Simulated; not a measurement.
Worked example: self-consistent single point of KCrCl3 (P4mm, 5 atoms in the cell) in the unnamed code.

Level of theory: PBEsol, PAW files made with PBE (plane waves; the unnamed code).

The change in words: lattice scaled by 0.98. Reference geometry:
```xyz
5
Lattice="4.9779 0.0000 0.0000 0.0000 4.9779 0.0000 0.0000 0.0000 4.9706" Properties=species:S:1:pos:R:3 pbc="T T T"
K      0.0000     0.0000     4.9545
Cr     2.4890     2.4890     2.4111
Cl     2.4890     0.0000     2.4125
Cl     0.0000     2.4890     2.4125
Cl     2.4890     2.4890     4.8963
```
Moments meant for the start (each program seeds them in its own way; μB, in the order of the atoms K Cr Cl Cl Cl): 0.0 3.0 0.0 0.0 0.0.

Reference input (self-consistent single point, DFT, PBEsol, plane waves, PAW files made with PBE): kpoints.mp_grid.grid = 5 5 5; hamiltonian.xc = pbesol; hamiltonian.pseudopotentials = {kind: paw} (the program's default PAW files); magnetization.spin_polarized = true; scf.occupations.method = fermi_dirac; scf.occupations.width = 0.01 Ry. This run's input differs from it in these lines:

Unnamed-code input:
```diff
@@ -2,11 +2,11 @@
   lattice:
-    - [4.977920, 0.000000, 0.000000]
-    - [0.000000, 4.977920, 0.000000]
-    - [0.000000, 0.000000, 4.970620]
+    - [4.878362, 0.000000, 0.000000]
+    - [0.000000, 4.878362, 0.000000]
+    - [0.000000, 0.000000, 4.871208]
   atoms:
-    - { symbol: K, position_ang: [0.000000, 0.000000, 4.954515] }
-    - { symbol: Cr, position_ang: [2.488960, 2.488960, 2.411099], spin: 3.0 }
-    - { symbol: Cl, position_ang: [2.488960, 0.000000, 2.412540] }
-    - { symbol: Cl, position_ang: [0.000000, 2.488960, 2.412540] }
-    - { symbol: Cl, position_ang: [2.488960, 2.488960, 4.896260] }
+    - { symbol: K, position_ang: [0.000000, 0.000000, 4.855425] }
+    - { symbol: Cr, position_ang: [2.439181, 2.439181, 2.362877], spin: 3.0 }
+    - { symbol: Cl, position_ang: [2.439181, 0.000000, 2.364290] }
+    - { symbol: Cl, position_ang: [0.000000, 2.439181, 2.364290] }
+    - { symbol: Cl, position_ang: [2.439181, 2.439181, 4.798335] }
 kpoints:
```

Output, abridged:

```
SCF iter   1: F=—  HF=-8056.174145 eV  |F-HF|=—  |Δ(HF+E_count)|=         —  Δρ=6.35e-2 (↑6.35e-2 ↓2.94e-2)  dr2=4.59e0  dr2_m=1.78e0  M=4.000 μB ∫|m|=4.116 μB  β_m=0.30  ethr=3.10e-3  ⟨swp⟩=7.3  Hψ=5147  notcnv=0  defer=4
Mixer restart at iter 1: flushing history
all-band conjugate gradients solve this SCF's bands
preconditioner: auto → Kerker (q_TF=auto, 2.322 Å⁻¹)
   [... lines left out ...]
SCF iter  10: F=—  HF=-8054.359004 eV  |F-HF|=—  |Δ(HF+E_count)|=   1.87e-6  Δρ=9.67e-6 (↑9.67e-6 ↓4.88e-6)  dr2=2.54e-7  dr2_m=1.36e-8  M=4.000 μB ∫|m|=4.113 μB  β_m=1.00  ethr=4.69e-9  ⟨swp⟩=2.0  Hψ=1696  notcnv=0  defer=24
SCF iter  11: F=-8054.359004 eV  HF=-8054.359004 eV  |F-HF|=6.83e-9  |Δ(HF+E_count)|=   2.35e-7  Δρ=3.59e-6 (↑3.59e-6 ↓1.83e-6)  dr2=3.22e-8  dr2_m=1.19e-9  M=4.000 μB ∫|m|=4.113 μB  ethr=2.27e-10  ⟨swp⟩=10.4  Hψ=5835  notcnv=0
SCF 1 converged in 11 iterations: F = -8054.359004 eV  dr2 = 3.22e-8
Magnetization: 3.9999 μB (24.0000 up, 20.0000 down)
Absolute magnetization: 4.1123 μB (∫|ρ↑−ρ↓|, with the PAW one-centre terms)
Spin contamination: 0.0271 ħ² per cell (⟨S²⟩ above its minimum at these occupations)
Per-site moments (μB) at R_I (Å): [(0.002484395628208265, 1.4057931876870042), (3.3910484930402407, 1.0046264249999999), (0.020559173690251373, 1.0061623313240116), (0.020559173690250194, 1.0061623313240116), (0.02080738699505389, 1.0046264249999999)]
Free energy (F): -8054.359004 eV
Internal energy: -8054.297491 eV  (E = F + TS)
E sigma→0 (E₀):  -8054.328248 eV
Entropy (-TS):   -0.061513 eV (-12.303 meV/atom)
Fermi energy:    6.293684 eV
--- Forces (eV/Å), atoms counted from 1 ---
  atom   1  K     -0.00000000     0.00000000    -0.02585931
   [... lines left out ...]
  atom   5  Cl     0.00000000     0.00000000     0.00856422
--- Stress (GPa, compression-positive) ---
       -0.033597       0.000000       0.000000
        0.000000      -0.033597       0.000000
        0.000000       0.000000       0.046185
  P = ⅓ Tr σ = -0.0070 GPa (-0.070 kbar)
  The stress holds the Pulay correction. Without it, at fixed plane waves, as pw.x and ABINIT print it: P = -0.0181 GPa
```

The run converged in 11 iterations. Against the reference run the free energy goes down by 10.5 meV/atom, the pressure goes from -2.20 to -0.01 GPa, the largest force goes from 0.014 to 0.026 eV/Å and the size of the net moment stays at 0.80 μB/atom.

The starting cell comes from a database of computed structures (which also holds hypothetical and non-ambient phases and stackings), without a prior relaxation at this level. It is a nearly cubic perovskite without the cooperative Jahn–Teller distortion of real KCrCl3 (high-spin Cr²⁺, d⁴), and both runs end in a metallic state, so the energies and pressures belong to this idealised cell. For this run, on top of that: lattice scaled by 0.98. With one magnetic atom in the cell only a parallel order is possible. The unnamed code's pressure includes its estimate of the finite-basis (Pulay) stress.
